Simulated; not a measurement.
Consider LiCl in the rock salt structure (space group Fm-3m, No. 225; a = 5.150 Å). Axes: x, y, z lie along the cube axes.

The change: biaxial strain −1.50 %, plane normal [001], relaxed out of plane (Cartesian); in-plane vectors clamped, the third vector and the atoms free.

Method: PBE (PAW; 420 eV plane waves; spin-orbit coupling left out).

### Question
Give the band edges at the high-symmetry points of the new zone, measured from its valence-band maximum.

### Answer
```json
[
 {"point": "Γ", "valence edge (eV)": "0.00", "conduction edge (eV)": "6.31"},
 {"point": "X", "valence edge (eV)": "-1.09", "conduction edge (eV)": "7.78"},
 {"point": "P", "valence edge (eV)": "-1.06", "conduction edge (eV)": "9.36"},
 {"point": "N", "valence edge (eV)": "-0.27", "conduction edge (eV)": "6.70"},
 {"point": "M", "valence edge (eV)": "-1.10", "conduction edge (eV)": "7.84"},
 {"point": "S", "valence edge (eV)": "-0.79", "conduction edge (eV)": "8.06"},
 {"point": "S₀", "valence edge (eV)": "-0.79", "conduction edge (eV)": "8.06"},
 {"point": "R", "valence edge (eV)": "-1.15", "conduction edge (eV)": "9.42"},
 {"point": "G", "valence edge (eV)": "-1.15", "conduction edge (eV)": "9.42"}
]
```

The gap is 6.31 eV, direct at Γ.

No phonon test of stability was made. Labels are those of the standard path for the cell's own space group.
